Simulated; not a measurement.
**Migration barriers: Si-vacancy pair in monoclinic HfO2, charge state +2**

System: Si-vacancy pair (Si on one host Hf site, one O site vacant) in monoclinic HfO2 (charge state +2). Method: PBE, PAW (plane waves to 420 eV).

Cell of 96 host sites held at the relaxed PBE lattice; the Γ point alone; Fermi-Dirac width 0.01 eV, spin-restricted; finite-size errors left in. No zero-point or tunnelling terms. Spin-orbit coupling is left out. The charge state is imposed; whether it is stable for some Fermi level was not computed. Forms of the defect that were not tried may lie lower.

Barriers: single points on a 2×2×2 k-point mesh shifted by half a step at the bands' geometries.

```tsv
Route	Start site over the lowest site run (eV)	Hop (Å)	Forward barrier (eV)	Backward barrier (eV)	Neighbours at the start	Neighbours at the saddle	Saddle order	Forward, on the band's own sampling (eV)
a nearby O atom hops onto the vacant site (Si-vacancy distance between ideal sites 2.05 → 2.15 Å) (strongly reconstructed ends)	0.31	2.63	0.81	1.12	Hf at 2.10, Hf at 2.12; Si at 1.79 Å	Si at 1.73 Å	not checked	0.83
a nearby O atom hops onto the vacant site (Si-vacancy distance between ideal sites 2.05 → 2.07 Å)	0.31	2.79	1.20	1.32	Hf at 2.16, Hf at 2.23; Si at 1.76 Å	Si at 1.62 Å	not checked	1.21
```

Paths come from climbing-image nudged elastic band runs.   A further band (a nearby O atom hops onto the vacant site (Si-vacancy distance between ideal sites 2.05 → 2.27 Å), 1.16 Å) gave 0.38 eV forward on its own sampling, 0.71 eV above the lowest site run, but a shoulder points to a second hump between its images, so it is not taken as a result. A further band (a nearby O atom hops onto the vacant site (Si-vacancy distance between ideal sites 2.05 → 4.57 Å), 2.55 Å) gave 1.16 eV forward on its own sampling, 1.50 eV above the lowest site run, but a shoulder points to a second hump between its images, so it is not taken as a result. A further band (a nearby O atom hops onto the vacant site (Si-vacancy distance between ideal sites 2.05 → 4.45 Å), 2.63 Å) gave 1.52 eV forward on its own sampling, 1.85 eV above the lowest site run, but a shoulder points to a second hump between its images, so it is not taken as a result.

The whole set of runs took around 10 core-hours (rough).
